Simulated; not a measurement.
The reference is InSb in the zinc blende structure (space group F-43m, No. 216; a = 6.519 Å). Axes: x, y, z lie along the cube axes.

The values are results of Kohn–Sham DFT with the PBEsol functional, run with PAW and 420 eV plane waves, no SOC, not measurements.

Before the change:

The pressure is 0.0 GPa and the shortest interatomic distance comes out as 2.823 Å. At this level InSb has no gap and its bands are inverted: at Γ the s-like level lies below the threefold p-like level, where filled and empty bands touch. Real InSb is a narrow-gap semiconductor with an s-like conduction edge.

The change: the symmetric strain tensor [0.0006 0.0030 0.0028; 0.0030 0.0176 0.0189; 0.0028 0.0189 0.0048]; the atoms relax in the strained cell.

### Question
Estimate the effect on the energy relative to the base, pressure, largest internal atomic displacement, valley order and shortest interatomic distance.

### Answer
The energy rises by 7.1 meV/atom; the pressure (mean of the normal stresses, compression positive) goes from zero to -0.9 GPa; the largest internal atomic displacement comes out as 0.020 Å; the valley order (the lowest conduction-band minima on the path, energy above the VBM, named in the base's zone) comes out as Γ 0.04 eV; L along [1-11] 0.18 eV; L along [11-1] 0.18 eV; L along [1-1-1] 0.43 eV; the shortest interatomic distance increases by 0.009 Å to 2.832 Å.

Spin-orbit coupling, missing from the scalar runs, can matter with Sb. Stability against distortions was not tested. The final runs are not spin-polarised. The lowest empty level at Γ is a p-like one split off by the strain, not the s-like conduction valley of real InSb, so its place in the valley order is a result of the functional's band inversion.
